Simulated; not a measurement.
The reference is Mg₂Sn (space group Fm-3m, No. 225; a = 6.818 Å; relaxed with 0.1 eV smearing). Axes: x, y, z lie along the cube axes.

The values are results of plane-wave PAW DFT at the PBE level (unnamed code 420 eV), scalar-relativistic without spin-orbit coupling, not measurements.

Before the change:

Shortest interatomic distance: 2.952 Å

Modification: biaxial strain +3.86 %, plane normal [001], relaxed out of plane (Cartesian); in-plane vectors clamped, the third vector and the atoms free.

What does the calculation give for the ratio −ε⊥/ε∥ after the change?

The ratio −ε⊥/ε∥ amounts to 0.74.

Estimate the effect on the in-plane stress.

The mean in-plane stress (compression positive) is -2.5 GPa.

What does the calculation give for the shortest interatomic distance after the change?

The shortest interatomic distance increases by 0.0495 Å to 3.002 Å.

No phonon test of stability was made.
